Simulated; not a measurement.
**Brucite Ca(OH)2 (model structure)**

All values below come from rVV10 (plane waves, PAW).

Cell: relaxed at this level.

| Item | Value |
|---|---|
| interlayer binding energy | 29.4 meV/Å² |
| layer repeat distance | 4.802 Å |

Static lattice: no zero-point or thermal effects.

A model structure was made by putting elements into a prototype or built by hand; here it ended with the formula and space group of a phase in our tables.

The program is a quantum-chemistry and plane-wave code.
